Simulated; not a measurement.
```xyz
10
Lattice="2.7271 0.0000 0.0000 -1.3635 2.3617 0.0000 0.0000 0.0000 22.1846" Properties=species:S:1:pos:R:3 pbc="T T T"
Os     0.0000     0.0000    -0.0049
Os     0.0000     1.5745     2.1698
Os     0.0000     3.1490     4.4301
Os     0.0000     0.0000     6.6451
Os     0.0000     1.5745     8.8739
Os     0.0000     3.1490    11.1026
Os     0.0000     0.0000    13.3176
Os     0.0000     1.5745    15.5779
Os     0.0000     3.1490    17.7526
Os     0.0000     1.5745    19.9662
```

Level of theory: PBE (plane waves to 420 eV, PAW). Scalar-relativistic, without spin–orbit coupling. Its k-point mesh 27×27×5, Fermi–Dirac width 0.1 eV.

This stack holds a planar fault. Which, and at what energy?

1 × extrinsic fault in 3C of Os (in a parent form that need not be the stable one), layers hccccccchc; about -415 mJ/m² each.
